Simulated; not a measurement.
Starting geometry of a relaxation of a model of amorphous Zr₂₀O₄₁Na₂, as a machine-learned potential (CHGNet) left it. It is a model cell: composition and starting density were chosen by hand, and all elements were melted together.

```yaml
crystal:
  lattice:
    - [9.33450, 0.00000, 0.00000]
    - [0.00000, 9.33450, 0.00000]
    - [0.00000, 0.00000, 9.33450]
  atoms:
    - { symbol: Zr, position: [0.49291, 0.31927, 0.64968] }
    - { symbol: Zr, position: [0.32411, 0.01033, 0.59747] }
    - { symbol: Zr, position: [0.46504, 0.59043, 0.38477] }
    - { symbol: Zr, position: [0.79442, 0.91505, 0.98621] }
    - { symbol: Zr, position: [0.06772, 0.26269, 0.48507] }
    - { symbol: Zr, position: [0.29099, 0.11850, 0.20971] }
    - { symbol: Zr, position: [0.95902, 0.28510, 0.15016] }
    - { symbol: Zr, position: [0.52221, 0.11317, 0.97327] }
    - { symbol: Zr, position: [0.82767, 0.25436, 0.81711] }
    - { symbol: Zr, position: [0.62317, 0.50650, 0.99946] }
    - { symbol: Zr, position: [0.97779, 0.62606, 0.90134] }
    - { symbol: Zr, position: [0.60825, 0.75023, 0.69840] }
    - { symbol: Zr, position: [0.93271, 0.95910, 0.33515] }
    - { symbol: Zr, position: [0.57906, 0.97674, 0.37056] }
    - { symbol: Zr, position: [0.20343, 0.22676, 0.82306] }
    - { symbol: Zr, position: [0.72825, 0.35728, 0.40750] }
    - { symbol: Zr, position: [0.97886, 0.89958, 0.67713] }
    - { symbol: Zr, position: [0.19692, 0.80317, 0.11925] }
    - { symbol: Zr, position: [0.86520, 0.60689, 0.24137] }
    - { symbol: Zr, position: [0.30693, 0.62488, 0.75031] }
    - { symbol: O, position: [0.39112, 0.82458, 0.69477] }
    - { symbol: O, position: [0.41116, 0.13162, 0.77604] }
    - { symbol: O, position: [0.70426, 0.57600, 0.38209] }
    - { symbol: O, position: [0.50173, 0.50948, 0.16970] }
    - { symbol: O, position: [0.50802, 0.64613, 0.87990] }
    - { symbol: O, position: [0.82088, 0.90087, 0.51595] }
    - { symbol: O, position: [0.07965, 0.02618, 0.50063] }
    - { symbol: O, position: [0.30815, 0.56381, 0.53768] }
    - { symbol: O, position: [0.01463, 0.50198, 0.10777] }
    - { symbol: O, position: [0.20570, 0.64723, 0.95417] }
    - { symbol: O, position: [0.33989, 0.95034, 0.06043] }
    - { symbol: O, position: [0.56653, 0.54758, 0.64107] }
    - { symbol: O, position: [0.76822, 0.39368, 0.17676] }
    - { symbol: O, position: [0.60335, 0.92653, 0.88571] }
    - { symbol: O, position: [0.52032, 0.11903, 0.20204] }
    - { symbol: O, position: [0.76984, 0.67728, 0.05593] }
    - { symbol: O, position: [0.83130, 0.46537, 0.87855] }
    - { symbol: O, position: [0.54947, 0.78506, 0.46927] }
    - { symbol: O, position: [0.29898, 0.68208, 0.26194] }
    - { symbol: O, position: [0.08278, 0.69347, 0.70615] }
    - { symbol: O, position: [0.76521, 0.13845, 0.02092] }
    - { symbol: O, position: [0.32793, 0.40939, 0.78598] }
    - { symbol: O, position: [0.27141, 0.23587, 0.57149] }
    - { symbol: O, position: [0.99994, 0.82863, 0.98839] }
    - { symbol: O, position: [0.59875, 0.30964, 0.87574] }
    - { symbol: O, position: [0.53953, 0.09579, 0.54227] }
    - { symbol: O, position: [0.86716, 0.03358, 0.79600] }
    - { symbol: O, position: [0.01897, 0.30214, 0.69217] }
    - { symbol: O, position: [0.34892, 0.97689, 0.37547] }
    - { symbol: O, position: [0.09121, 0.01999, 0.18626] }
    - { symbol: O, position: [0.02534, 0.23819, 0.95540] }
    - { symbol: O, position: [0.81775, 0.75680, 0.78300] }
    - { symbol: O, position: [0.15671, 0.28840, 0.27513] }
    - { symbol: O, position: [0.88060, 0.18273, 0.34967] }
    - { symbol: O, position: [0.72972, 0.29472, 0.61879] }
    - { symbol: O, position: [0.95000, 0.44697, 0.41014] }
    - { symbol: O, position: [0.01558, 0.75893, 0.28827] }
    - { symbol: O, position: [0.74920, 0.91867, 0.21976] }
    - { symbol: O, position: [0.16063, 0.01467, 0.75707] }
    - { symbol: O, position: [0.31995, 0.23232, 0.02183] }
    - { symbol: O, position: [0.51121, 0.36660, 0.42923] }
    - { symbol: Na, position: [0.10393, 0.62665, 0.46515] }
    - { symbol: Na, position: [0.27018, 0.46463, 0.11378] }
```

Level of theory: PBE, scalar-relativistic without spin-orbit coupling (plane waves to 420 eV, PAW). Sampling: the zone centre alone; Fermi-Dirac width 0.02 eV; no spin polarisation. The cell may change its shape at fixed volume.

Cut-offs for bonds: Zr-Zr 3.41 Å, Zr-O 2.62 Å, Zr-Na 3.53 Å, O-O 1.58 Å, O-Na 2.78 Å, Na-Na 3.65 Å. Two cations that share two anions don't count as bonded, nor two that share one unless they lie closer than Zr-Zr 3.32 Å, Zr-Na 3.43 Å, Na-Na 3.55 Å.

What does the relaxation do?

The energy falls by 26 meV/atom in 23 steps, and the largest force component goes from 0.66 to 0.027 eV/Å. Self-consistency was reached. Stress components of up to 2.7 GPa stay. Mean coordination at one set of cut-offs (metal atoms count anions alone where O, N, F or Cl are present): Zr 6.40 to 6.35, O 3.39 to 3.37, Na 5.50 to 5.50.

How do the atoms move (Å, apart from the cell's own change and a common shift)?


```csv
atom,dx,dy,dz
O31,0.23,-0.37,0.97
O46,0.46,-0.93,-0.14
O26,0.19,-0.61,0.10
Zr1,-0.10,0.59,0.09
Zr12,0.25,0.13,-0.54
O49,-0.11,0.50,0.30
O38,-0.11,-0.28,-0.51
Zr14,-0.32,-0.24,-0.43
O39,-0.34,-0.43,0.15
O34,-0.15,0.33,0.40
Zr2,0.47,0.18,0.17
O22,0.32,0.35,-0.16
O60,-0.05,-0.46,-0.19
O32,0.41,0.15,-0.09
O28,0.27,-0.16,0.26
Zr8,0.14,0.36,0.06
O27,-0.34,0.08,0.10
O23,-0.11,-0.30,-0.17
Zr16,-0.17,-0.26,-0.12
O42,-0.15,0.13,0.26
O52,-0.09,0.27,0.16
O45,0.03,0.32,0.03
Zr3,-0.10,-0.20,-0.19
O21,0.14,-0.04,-0.24
Zr20,0.05,0.19,0.21
Na62,0.04,-0.14,0.24
Zr18,-0.10,-0.13,0.22
O35,-0.03,0.27,0.01
O59,0.26,-0.01,-0.01
Na63,-0.11,-0.12,-0.19
Zr9,0.04,0.20,-0.13
O51,0.09,0.21,-0.06
O56,-0.06,-0.20,-0.09
Zr17,0.08,0.11,0.19
O54,-0.13,-0.11,-0.15
O50,-0.04,-0.20,0.10
O41,0.13,0.17,-0.04
O30,0.05,0.16,0.13
Zr13,-0.11,-0.13,0.12
O24,-0.13,0.01,-0.16
Zr7,-0.16,0.00,-0.13
O61,-0.16,-0.11,0.05
O53,-0.08,-0.13,-0.13
Zr19,0.03,-0.17,0.08
O25,0.07,0.10,-0.14
Zr10,0.03,0.18,-0.02
O47,0.04,0.18,-0.02
O37,0.11,0.11,-0.09
Zr11,-0.03,0.13,0.11
O55,-0.16,-0.01,-0.05
O40,0.04,0.12,0.10
Zr15,-0.03,0.01,-0.16
O48,-0.05,0.00,-0.15
Zr5,-0.02,-0.11,-0.10
O57,-0.10,-0.07,0.08
Zr6,-0.14,-0.05,-0.01
O33,-0.09,-0.01,-0.10
O43,-0.08,0.09,0.06
Zr4,-0.02,0.12,-0.04
O44,0.05,0.11,-0.02
O36,0.07,0.02,0.05
O58,-0.06,0.05,-0.02
O29,-0.03,0.05,0.00
```
